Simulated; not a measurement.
A run: WS2 with a change (two layers a cell, second turned by 180° and shifted by a/√3 one way, start P6_3/mmc); PBE-D3(BJ), PAW, 420 eV (scalar-relativistic without spin-orbit coupling), earlier PAW set.

Input:

Input:
```yaml
crystal:
  lattice:
    - [3.1546913744, 0, 0]
    - [-1.5773456872, 2.7320428714, 0]
    - [0, 0, 13.2482696543]
  atoms:
    - { symbol: S, position: [0, 0, 0.1310866367] }
    - { symbol: W, position: [0.6666666667, 0.3333333333, 0.25] }
    - { symbol: S, position: [0, 0, 0.3689133633] }
    - { symbol: S, position: [0, 0, 0.6310866367] }
    - { symbol: W, position: [0.3333333333, 0.6666666667, 0.75] }
    - { symbol: S, position: [0, 0, 0.8689133633] }
basis: { ecutwfc: 420, ecutrho_ratio: 4, xc_grid: 2, fft_grid_basis: typed }
kpoints: { mp_grid: { grid: [12, 12, 3] } }
hamiltonian:
  xc: pbe
  dispersion: d3bj
  pseudopotentials: { paw: { folder: ./paw }, kind: paw }
scf: { occupations: { method: fermi_dirac, width: 0.05 }, convergence: { dr2_threshold: 0.0000000006 } }
output: { forces: true, stress: true }
checkpoint: { write: state.ck, write_every: 1000 }
```

Output (explanatory and most iteration lines left out):

```
Pseudopotential: S, paw, valence charge 6
Pseudopotential: W, paw, valence charge 14
Crystal: 6 atoms, lattice volume = 114.184 Å³
Basis set: ecut = 420 eV, 2205 PW (Γ), exchange–correlation on 48×48×180 points (8 copies of the dense FFT grid, shifted against one another)
Bands: 32, of which v1, the nominal top of the filled ones, is band 26 counted from 1 (25 counted from 0)
Symmetry: 24 space group operations
Space group: P63/mmc (ITA 194), of the structure as read, at distance tolerance 4.9e-5 Å
k-points: 38 of 432
Functional: x = pbe(κ = 0.804, μ = 0.2195149727645171), c = pbe(β = 0.06672455060314922)
SCF iter   1: F=—  HF=-24388.194697 eV  |F-HF|=—  |Δ(HF+E_count)|=         —  Δρ=3.99e-2  dr2=3.06e0  ethr=3.10e-3  ⟨swp⟩=7.8  Hψ=6472  notcnv=0
SCF iter   2: F=—  HF=-24387.571175 eV  |F-HF|=—  |Δ(HF+E_count)|=   6.24e-1  Δρ=2.25e-2  dr2=1.01e0  ethr=3.10e-3  ⟨swp⟩=2.5  Hψ=1998  notcnv=0  defer=30
SCF 1 converged in 10 iterations: F = -24387.327693 eV  dr2 = 3.94e-10
SCF converged after 10 iterations
Free energy (F): -24387.327693 eV
Internal energy: -24387.327693 eV  (E = F + TS)
E sigma→0 (E₀):  -24387.327693 eV
Entropy (-TS):   -0.000000 eV (-0.000 meV/atom)
Fermi energy:    10.948945 eV
  E_disp       = -2.377583  (pairwise vdW)
--- Forces (eV/Å), atoms counted from 1 ---
  atom   1  S      0.00000000     0.00000000     0.00005179
  atom   2  W      0.00000000     0.00000000     0.00000000
  atom   3  S     -0.00000000     0.00000000    -0.00005179
  atom   4  S     -0.00000000     0.00000000     0.00005179
  atom   5  W      0.00000000    -0.00000000     0.00000000
  atom   6  S      0.00000000     0.00000000    -0.00005179
--- Stress (GPa, compression-positive) ---
        0.002254      -0.000000       0.000000
        0.000000       0.002254       0.000000
        0.000000       0.000000       0.000157
  P = ⅓ Tr σ = 0.0016 GPa (0.016 kbar)
```

With W present, leaving out spin-orbit coupling can change the band edges. Sulfur atoms of neighbouring layers sit directly above one another here, so this is a hypothetical stacking and not natural 2H-WS2, which has the same space group. Stability against distortions was not tested. The cell was made from WS2 (space group R3m, No. 160; layered, stacked along the Cartesian z axis) by this change: the layers are restacked (two layers a cell, second turned by 180° and shifted by a/√3 one way, start P6_3/mmc; a/√3 is a third of the long diagonal of a hexagonal layer's cell, and shifts in brackets are in units of the in-plane vectors) and relaxed.
